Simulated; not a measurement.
Start from Cu$_{3}$SbS$_{4}$ (space group I-42m, No. 121; a = 5.340 Å, c = 10.635 Å).

Method: PBEsol (plane waves to 420 eV, PAW, spin-orbit coupling left out).

Base values:

* **Pressure**: 0.0 GPa
* **Band gap**: zero

The change: every lattice vector is stretched by 0.75 %, atoms relaxed at fixed cell.

Q: How does this affect the energy relative to the base?

A: The energy goes up by 2.4 meV/atom.

Q: What does the calculation give for the pressure after the change?

A: The pressure (mean of the normal stresses, compression positive) goes from zero to -1.7 GPa.

Q: Estimate the effect on the band gap.

A: The band gap stays zero in PBEsol, which wrongly makes this semiconductor a metal, so the run doesn't show how the real gap responds.

Spin-orbit coupling, missing from the scalar runs, can matter with Sb. The stretched cell carries an imposed strain. Stability against distortions was not tested. The final runs are not spin-polarised.

The program is a quantum-chemistry and plane-wave code.
